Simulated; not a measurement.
# How far PBE and PBEsol part for Ag2O, biaxial strain −0.79 %, plane normal [001], relaxed out of plane

Start from Ag2O (space group Pn-3m, No. 224; a = 4.8124 Å). Axes: x, y, z lie along the cube axes.

(Cell as relaxed with PBE.)

Levels (PAW): PBE (420 eV, no SOC); PBEsol (420 eV, no spin-orbit coupling).

Each level relaxes its own structure.

```csv
base,PBE,PBEsol
volume per atom,18.58 Å³,17.38 Å³
lattice parameter a,4.812 Å,4.707 Å
band gap,zero,zero
```

The change: compressive biaxial strain of 0.79 % in the plane normal to [001], as in epitaxy on a mismatched substrate; the out-of-plane cell vector and the atoms relax.

| quantity | PBE | PBEsol |
|---|---|---|
| energy relative to the base (free energy F) | +0.1 meV/atom | [?] |
| shortest interatomic distance | 2.083 Å | [?] |
| band gap | zero | [?] |
| pressure (mean of the normal stresses, compression positive) | 0.1 GPa | [?] |

Question: Predict the PBEsol column.

Answer: 
- energy relative to the base (free energy F), PBEsol: 0.0 meV/atom
- shortest interatomic distance, PBEsol: 2.038 Å
- band gap, PBEsol: zero
- pressure (mean of the normal stresses, compression positive), PBEsol: 0.0 GPa

PBE's shortest interatomic distance lies 0.045 Å above PBEsol's (2.2 %); the two agree on the band gap. Neither level is exact; PBEsol is the comparison here, not a measurement.

A case with no gap was solved on a k-mesh chosen for an insulator, which is coarse for it. Stability against distortions was not tested. No Hubbard U is applied, and correlation can decide whether such a compound is a metal. The final runs are not spin-polarised. A zero or small gap of Ag2O can be the functional's error rather than a property of the material.
